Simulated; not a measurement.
Results of LDA (plane waves, PAW) for MoSe2 (P-3m1, No. 164, 12 atoms in the cell: a slab of four MoSe2 layers with a wide vacuum gap along c, not the bulk crystal; start mp-1027692; a measured phase of this formula has another space group).

Run with plane-wave cutoff 520 eV, 12×12×1 k mesh (along the axes of the cell as run), Fermi–Dirac smearing 0.01 eV, no spin polarisation, scalar-relativistic PAW data made under PBE.

Cell (relaxed at this level):

```cif
data_Mo4Se8
_chemical_formula_sum 'Mo4 Se8'
_space_group_name_H-M_alt 'P-3m1'
_space_group_IT_number 164
_space_group_name_Hall '-P 3 2"'
_cell_length_a 3.24714
_cell_length_b 3.24714
_cell_length_c 34.57030
_cell_angle_alpha 90.000
_cell_angle_beta 90.000
_cell_angle_gamma 120.000
loop_
_atom_site_label
_atom_site_type_symbol
_atom_site_symmetry_multiplicity
_atom_site_Wyckoff_symbol
_atom_site_fract_x
_atom_site_fract_y
_atom_site_fract_z
_atom_site_occupancy
Mo1 Mo 2 d 0.33333 0.66667 0.09219 1
Mo2 Mo 2 d 0.66667 0.33333 0.27634 1
Se1 Se 2 d 0.66667 0.33333 0.04423 1
Se2 Se 2 d 0.33333 0.66667 0.32419 1
Se3 Se 2 d 0.33333 0.66667 0.22837 1
Se4 Se 2 d 0.66667 0.33333 0.14014 1
```

Q: What does this level give for the band gap and Γ–Γ gap?

A: 
- band gap = 0.88 eV (on the SCF k mesh)
- Γ–Γ gap = 2.61 eV

Note: the relaxation could not lower the start's symmetry, so the cell can be a saddle point above a distorted one.

Spin–orbit coupling is not included.

Static lattice: no zero-point or thermal effects.

It cost about 8 core-minutes (a rough figure) of CPU time.

A start named mp-… is a Materials Project structure, which need not be a measured phase.
